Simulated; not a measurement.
Results of r²SCAN-D4 (plane waves, PAW) for chalcopyrite LiInTe2.

Run with plane-wave cutoff 560 eV, 8×8×8 k mesh, Fermi–Dirac smearing 0.01 eV, scalar-relativistic PAW data made under PBE.

Shape and atoms are relaxed at each volume.

Pressure at four volumes; x = ln(V/32.868 Å³). One pressure is withheld.

| V (Å³/atom) | x | P (GPa) |
|---|---|---|
| 31.553 | -0.0408 | 1.213 |
| 32.868 | 0.0000 | 0.001 |
| 33.526 | 0.0198 | -0.519 |
| 34.183 | 0.0392 | ? |

Question: Pass a parabola P(x) through the three rows shown, estimate the bulk modulus and its pressure derivative near zero pressure, and predict the withheld pressure.

Answer: Slopes between the rows: (0.001 − (1.213))/(0.0000 − (-0.0408)) = -29.71 and (-0.519 − (0.001))/(0.0198 − (0.0000)) = -26.26 GPa. Their difference over the span 0.0606 is c = 3.45/0.0606 = 56.9 GPa, so P(x) = 1.213 + (-29.71)(x − (-0.0408)) + 56.9 (x − (-0.0408))(x − (0.0000)). At the middle row B = −dP/dx = −[-29.71 + 56.9 × 0.0408] = 27.4 GPa, and B′ = dB/dP = 2c/B = 4.2. At x = 0.0392 the parabola gives -0.985 GPa; the run gives -0.973 GPa. The Birch–Murnaghan fit to the energies at all volumes has B0 = 27.1 GPa and B′ = 4.6.

Note: the bulk modulus comes from volumes at which shape and atoms were relaxed.

Spin–orbit coupling is not included.
